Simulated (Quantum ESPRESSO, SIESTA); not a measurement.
A SIESTA input for a self-consistent single point of a (001) slab of ZrS2 (cut from a parent of space group no. 164; 6 atoms in the cell) (DFT, GGA PBE, numerical atomic orbitals DZP, PseudoDojo PBE standard norm-conserving potentials (rewritten from UPF to PSML)):

```
# files in the folder: Zr.psml S.psml (PseudoDojo PBE standard)
SystemName  ZrS2
SystemLabel siesta

NumberOfAtoms                6
NumberOfSpecies              2
%block ChemicalSpeciesLabel
  1 40 Zr
  2 16 S
%endblock ChemicalSpeciesLabel
LatticeConstant              1.0 Ang
%block LatticeVectors
     3.660000000    0.000000000    0.000000000
    -1.830000000    3.169653000    0.000000000
     0.000000000    0.000000000   18.730000000
%endblock LatticeVectors
AtomicCoordinatesFormat      Bohr
%block AtomicCoordinatesAndAtomicSpecies
    -0.005657613    0.017993287   12.242309375  1
    -0.089653804   -0.049014338   23.110884687  1
     0.126321086    4.009100885   14.938384585  2
     3.556556899    1.941190591    9.493071520  2
    -0.044444771    4.019259545   25.896472765  2
     3.373268904    2.041022189   20.502588011  2
%endblock AtomicCoordinatesAndAtomicSpecies

XC.functional                GGA
XC.authors                   PBE
PAO.BasisSize                DZP
PAO.EnergyShift              0.01 Ry
MeshCutoff                   400 Ry
%block kgrid.MonkhorstPack
    5   0   0  0.0
    0   5   0  0.0
    0   0   1  0.0
%endblock kgrid.MonkhorstPack
OccupationFunction           MP
OccupationMPOrder            0
ElectronicTemperature        1160.45 K

MaxSCFIterations             150
SCF.Mixer.Method             Pulay
SCF.Mixer.Weight             0.1
SCF.Mixer.History            8
SCF.DM.Tolerance             1.0E-05
Diag.ParallelOverK           true
WriteForces                  true
```

Problem. Give the Quantum ESPRESSO input for the same structure, mesh, smearing and functional.

Solution. One input that does it (others would too):

```fortran
&CONTROL
 calculation = 'scf'
 prefix = 'ZrS2'
 outdir = './out'
 pseudo_dir = './'
 tprnfor = .true.
 tstress = .true.
/
&SYSTEM
 ibrav = 0
 nat = 6
 ntyp = 2
 ecutwfc = 70
 occupations = 'smearing'
 smearing = 'gaussian'
 degauss = 0.0073499
/
&ELECTRONS
 conv_thr = 1e-10
 mixing_beta = 0.2
 mixing_mode = 'local-TF'
/
ATOMIC_SPECIES
Zr    91.2240  Zr.upf
S     32.0600  S.upf
ATOMIC_POSITIONS {crystal}
Zr    0.000684000    0.003004000    0.345881000
Zr   -0.017054000   -0.008183000    0.652950000
S     0.352926000    0.669324000    0.422053000
S     0.676263000    0.324084000    0.268207000
S     0.329084000    0.671020000    0.731651000
S     0.658096000    0.340751000    0.579258000
K_POINTS {automatic}
5 5 1  0 0 0
CELL_PARAMETERS {angstrom}
   3.660000000     0.000000000     0.000000000
  -1.830000000     3.169653000     0.000000000
   0.000000000     0.000000000    18.730000000
```

Basis settings and potentials, where a program has them, do not carry over. This input uses DFT, PBE, plane waves, PseudoDojo standard norm-conserving (PBE) pseudopotentials.

The starting cell has typed, rounded lattice constants, without a prior relaxation at this level. The slab is cut from that crystal, and its faces are unrelaxed. For this run, on top of that: atoms moved at random.
